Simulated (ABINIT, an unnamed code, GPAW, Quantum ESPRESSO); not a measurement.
**One structure in several programs: LaTe (Fm-3m, 2 atoms in the cell)**

Self-consistent single point.

```
CELL_PARAMETERS angstrom
      0.00000     3.24713     3.24713
      3.24713     0.00000     3.24713
      3.24713     3.24713     0.00000
ATOMIC_POSITIONS crystal
  La 0.00000 0.00000 0.00000
  Te 0.50000 0.50000 0.50000
```

Shared settings, as the unnamed code writes them: kpoints.mp_grid.grid = 2 2 2; scf.occupations.method = fermi_dirac; scf.occupations.width = 0.136 eV. Potentials and cutoffs stand in the table.

| code | model | pressure (GPa) | cutoff |
|---|---|---|---|
| unnamed code | LDA (PW92), PAW files made with PBE | -3.35 | default |
| ABINIT | LDA (PW92), PAW (JTH v2.0 LDA PAW) | -3.31 | 26 Ha |
| Quantum ESPRESSO | LDA (PZ), GBRV 1.5 ultrasoft (LDA) pseudopotentials | -3.35 | 40 Ry |
| GPAW | LDA (Perdew-Wang 92), GPAW PAW datasets LDA (gpaw-data 1.0.1) | -3.39 | 850 eV |

On the unnamed code's run: spin-orbit coupling is off.

The spread over the programs that give each value: pressure within 0.08 GPa.

The unnamed code's pressure is given at a fixed set of plane waves, as the other plane-wave codes print theirs. The same LDA comes in different parametrisations, which differ slightly.

On the base mesh (9 9 9) the same programs gave: the unnamed code pressure -3.80 GPa; Quantum ESPRESSO pressure -3.90 GPa; ABINIT pressure -3.78 GPa; GPAW pressure -3.89 GPa.

The values differ from the base mesh's, so the mesh still matters here: the table compares the programs at equal settings.

The starting cell comes from a database of computed structures (which also holds hypothetical and non-ambient phases and stackings), without a prior relaxation at this level.

Left out of this page: CP2K (on another mesh); FLEUR (not drawn, or without a comparable value).

Keys are those of the unnamed code.
